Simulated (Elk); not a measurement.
Elk run on Li2O (Fm-3m, 3 atoms in the cell): self-consistent single point.

Method: PBE, all-electron FP-LAPW, Elk's shipped species files, APW+lo basis with extra local orbitals (Elk 10.2.4).

The change in words: lattice scaled by 0.98. Reference geometry:
```yaml
crystal:
  lattice:
    - [0.00000, 2.28078, 2.28078]
    - [2.28078, 0.00000, 2.28078]
    - [2.28078, 2.28078, 0.00000]
  atoms:
    - { symbol: Li, position: [0.75000, 0.75000, 0.75000] }
    - { symbol: Li, position: [0.25000, 0.25000, 0.25000] }
    - { symbol: O, position: [0.00000, 0.00000, 0.00000] }
```

Reference input (self-consistent single point, DFT, PBE, all-electron FP-LAPW, Elk's shipped species files, APW+lo basis with extra local orbitals): xctype = 20; rgkmax = 7.5; stype = 3; swidth = 0.000734986 Ha; ngridk = 6 6 6; gmaxvr = 16 1/bohr; nxlo = 2; lorbcnd = true; rmtscf = 0.97; lmaxi = 3. This run's input differs from it in these lines:

```diff
@@ -34,5 +34,5 @@
 avec
-    0.0000000000    2.2807830000    2.2807830000
-    2.2807830000    0.0000000000    2.2807830000
-    2.2807830000    2.2807830000    0.0000000000
+    0.0000000000    2.2351670000    2.2351670000
+    2.2351670000    0.0000000000    2.2351670000
+    2.2351670000    2.2351670000    0.0000000000
```

The program printed (abridged):

```
│ Self-consistent loop started │
│ Loop number : 1 │
 total energy                :     -94.5218562539
│ Loop number : 2 │
 total energy                :     -94.4263421371
RMS change in Kohn-Sham potential (target) :    23.42804825     (  0.1000000000E-05)
Absolute change in total energy (target)   :   0.9551411679E-01 (  0.1000000000E-03)
│ Loop number : 3 │
 total energy                :     -93.8603799995
RMS change in Kohn-Sham potential (target) :    18.93768867     (  0.1000000000E-05)
Absolute change in total energy (target)   :   0.5898406669     (  0.1000000000E-03)
│ Loop number : 4 │
   [... lines left out ...]
Absolute change in total energy (target)   :   0.5662594860E-04 (  0.1000000000E-03)
│ Loop number : 15 │
 total energy                :     -90.4670532144
RMS change in Kohn-Sham potential (target) :   0.6683360532E-05 (  0.1000000000E-05)
Absolute change in total energy (target)   :   0.1713008119E-04 (  0.1000000000E-03)
│ Loop number : 16 │
 total energy                :     -90.4670480171
RMS change in Kohn-Sham potential (target) :   0.5420854067E-06 (  0.1000000000E-05)
Absolute change in total energy (target)   :   0.9479876695E-05 (  0.1000000000E-03)
Convergence targets achieved

│ Loop number : 17 │

Energies :
 Fermi                       :     0.701380938534E-01
 total energy                :     -90.4670477402

Density of states at Fermi energy :   0.1360433538E-06
 (states/Hartree/unit cell)

Estimated indirect band gap :   0.1898392870
 from k-point      1 to k-point     13
Estimated direct band gap   :   0.2214597234
 at k-point      1

Charges :
 core                        :    2.000000000
 valence                     :    12.00000000
 interstitial                :    1.813745903
 muffin-tins (core leakage)
  species :    1 (Li)
   atom    1                 :    2.277342502     (   0.000000000    )
   atom    2                 :    2.277342502     (   0.000000000    )
  species :    2 (O)
   atom    1                 :    7.631569093     (  0.1686961482E-07)
 total in muffin-tins        :    12.18625410
 total calculated charge     :    14.01052794
 total charge                :    14.00000000
 error                       :   0.1052793947E-01

│ Self-consistent loop stopped │
```

The run converged in 17 iterations. The count includes the last loop, which Elk runs after its targets are met. Against the reference run the free energy rises by 22.1 meV/atom and the gap on the mesh goes from 5.060 to 5.166 eV.

The starting cell comes from a database of computed structures (which also holds hypothetical and non-ambient phases and stackings), without a prior relaxation at this level. Its lattice was rescaled by a random factor within 2.5 % of one. For this run, on top of that: lattice scaled by 0.98. Values depend on the basis (sphere radii, cutoffs, local orbitals), which need not be converged.
